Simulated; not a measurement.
Functionals compared on the (10-11) surface of beta Ge3N4 in its 1x1 cell (cut with top plane N, bottom plane N), outermost plane spacing 0.29 Å in the ideal cut (in the relaxation 2 Ge–Ge, 2 Ge–N bonds formed), in the program (plane waves, PAW). The structure was relaxed with PBE; the other rows are single points on it, each with its references at the same level. Cutoff 420 eV (500 eV for r2SCAN).

Set-up: 70 atoms, Ge30N40, 13.9 Å thick at the start; mesh 4x4x1; 0.025 eV smearing; dipole correction on; all atoms relaxed; start symmetry kept, larger cells not searched; no spin, no spin-orbit, no U. These notes are the PBE run's.

```csv
functional,surface energy (J/m²),ionisation potential (eV),gap of the slab on its k-mesh (eV),highest filled level below the top vacuum level (eV),rough cost of the single point
PBE,1.94,6.22,0.92,6.09,–
LDA,2.28,6.52,0.90,6.41,around 11 core-minutes (rough)
PBEsol,2.09,6.26,0.92,6.15,around 11 core-minutes (rough)
RPBE,1.77,6.10,0.95,5.95,very roughly 12 core-minutes
r2SCAN,2.27,6.53,1.19,6.32,around 19 core-minutes (rough)
```

The program is a code for electronic structure.
